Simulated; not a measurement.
## What B → Li does to BP

Start from BP in the zinc blende structure (space group F-43m, No. 216; a = 4.548 Å).

Now apply this change: full substitution B → Li; the structure is relaxed again.

Level of theory: PBE, PAW, 420 eV (no spin-orbit coupling), earlier PAW set. Γ-centred 15×15×15 mesh, Fermi–Dirac width 0.05 eV, for the changed cell.

| quantity | base | changed | shift |
|---|---|---|---|
| volume per atom | 11.76 Å³ | 21.18 Å³ | +9.42 Å³ |
| density | 2.95 g/cm³ | 1.49 g/cm³ | -1.46 g/cm³ |
| lattice parameter a | 4.548 Å | 5.533 Å | +0.985 Å |
| space group | F-43m (No. 216) | F-43m (No. 216) | – |
| band gap | 1.25 eV | zero | – |

Final structure:

```xyz
2
Lattice="0.0000 2.7666 2.7666 2.7666 0.0000 2.7666 2.7666 2.7666 0.0000" Properties=species:S:1:pos:R:3 pbc="T T T"
P      4.1499     4.1499     4.1499
Li     0.0000     0.0000     0.0000
```

No phonon test of stability was made. As relaxed here, LiP is a hypothetical phase, not in the database extracts checked. All final runs are without spin polarisation.
